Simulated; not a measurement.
Consider GaSb in the zinc blende structure (space group F-43m, No. 216).

```
GaSb
1.0
    0.00000     3.05573     3.05573
    3.05573     0.00000     3.05573
    3.05573     3.05573     0.00000
Ga Sb
1 1
Direct
  0.00000   0.00000   0.00000
  0.25000   0.25000   0.25000
```

Cartesian axes are those of the cell as printed.

Level of theory: PBEsol (PAW; 420 eV plane waves; scalar-relativistic without spin-orbit coupling).

For the base:

| Quantity | Result |
|---|---|
| Pressure | 0.0 GPa |

Now apply this change: biaxial strain −2.50 %, plane normal [001], relaxed out of plane (Cartesian); in-plane vectors clamped, the third vector and the atoms free.

**Question.** What happens to the valley order, pressure and valence-band top at Γ?

**Answer.** The valley order (the lowest conduction-band minima on the path, energy above the VBM, named in the base's zone) is Γ 0.09 eV; L along [111] 0.28 eV; a point along [010], about 0.9 Å⁻¹ from Γ 0.54 eV; a point along [001], about 0.9 Å⁻¹ from Γ 0.93 eV; the pressure (mean of the normal stresses, compression positive) goes from zero to 1.5 GPa; the valence-band top at Γ (three highest levels, from the VBM) comes out as 0.00, 0.00, -0.30 eV.

Spin-orbit coupling, missing from the scalar runs, can matter with Sb. The levels and masses belong to the bands next to the band gap. No phonon test of stability was made. The final runs are not spin-polarised.
